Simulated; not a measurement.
Response to strain in CaMg2Bi2

Start from CaMg2Bi2 (space group P-3m1, No. 164; a = 4.7347 Å, c = 7.5977 Å). Axes: x lies along a and z along c of the hexagonal cell.

Strains are applied to the cell and any free atomic positions relax.

Calculations: PBEsol (PAW; 420 eV plane waves; no spin-orbit coupling).

Notes on the quantities. energy relative to the base: free energy F.

| case | volume per atom | energy relative to the base | width of the top valence band | band gap |
|---|---|---|---|---|
| base | 29.50 Å³ | 0 meV/atom | 2.07 eV | 0.52 eV |
| isotropic strain −0.51 % | 29.05 Å³ | ? | ? | ? |
| uniaxial strain ε_zz = −5.91 % | 27.76 Å³ | +22 meV/atom | 2.24 eV | 0.26 eV |
| uniaxial strain ε_zz = −2.78 % | 28.68 Å³ | +4.6 meV/atom | 2.16 eV | 0.45 eV |

Task: Estimate the withheld entries. The isotropic strain shortens a as well as c, so the band gap need not follow the trend of the uniaxial rows.

Result: 
- isotropic strain −0.51 %, energy relative to the base: +0.8 meV/atom
- isotropic strain −0.51 %, width of the top valence band: 2.11 eV
- isotropic strain −0.51 %, band gap: 0.58 eV

With Bi present, leaving out spin-orbit coupling can change the band edges. Whether these cells are dynamically stable was not tested.
